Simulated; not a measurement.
A set of cells, compared by their Bader charge of metal.

Cell A: SnO2 (rutile, P4₂/mnm), 6 atoms in the cell, k-point mesh 10×8×8 on the run's own vectors.
Space group P4₂/mnm (No. 136); a = b = 4.827 Å, c = 3.238 Å, α = β = γ = 90.00°

```json
[
 {"atom": "Sn", "site": "2a", "symmetry": "m.mm", "x": "0.0000", "y": "0.0000", "z": "0.0000"},
 {"atom": "O", "site": "4f", "symmetry": "m.2m", "x": "0.3066", "y": "0.3066", "z": "0.0000"}
]
```

Cell B: PbO2 (rutile, P4₂/mnm), 6 atoms in the cell; metallic (partly filled levels) with PBE, k-point mesh 10×8×8 on the run's own vectors.
```yaml
crystal:
  lattice:
    - [0.00000, 0.00000, 3.44431]
    - [5.08006, 0.00000, 0.00000]
    - [0.00000, 5.08006, 0.00000]
  atoms:
    - { symbol: Pb, position: [0.00000, 0.00000, 0.00000] }
    - { symbol: Pb, position: [0.50000, 0.50000, 0.50000] }
    - { symbol: O, position: [0.00000, 0.30797, 0.30797] }
    - { symbol: O, position: [0.00000, 0.69203, 0.69203] }
    - { symbol: O, position: [0.50000, 0.19203, 0.80797] }
    - { symbol: O, position: [0.50000, 0.80797, 0.19203] }
```

All numbers come from an electronic-structure code, plane waves with PAW, the program's default PAW set, cutoff 420 eV, 500 eV for r2SCAN. The structures are at rest with PBE; other levels are single points on them. HSE06 runs on coarser k-point meshes. Some cells are metallic or hold partly filled levels, where a hybrid on a coarse mesh is less sure. Neutral cells; Fermi-Dirac smearing of at most 0.05 eV in the solids, energies taken to zero width. The lattices are those relaxed with PBE, so at other levels the solids can be strained, which adds to the spread. Cells are local rest points, mostly with their start's symmetry. Spin-orbit coupling is left out. A dispersion term ran beside these levels; it doesn't touch the electrons. Electrons of density maxima off the nuclei are shared among the atoms. Mean over the atoms, with the range where they differ; positive means electrons lost.

Q: Give the Bader charge of metal (e) at the level PBE, cell by cell.

A: 
| cell | PBE |
|---|---|
| A | 2.47 |
| B | 2.04 |

With PBE the value of A exceeds that of B by 0.43 e.

Q: And at the other levels?

A: 
```
system  r2SCAN  HSE06
------  ------  -----
A         2.59   2.60
B         2.15   2.19
```

With r2SCAN the value of A exceeds that of B by 0.44 e. With HSE06 the value of A exceeds that of B by 0.41 e.
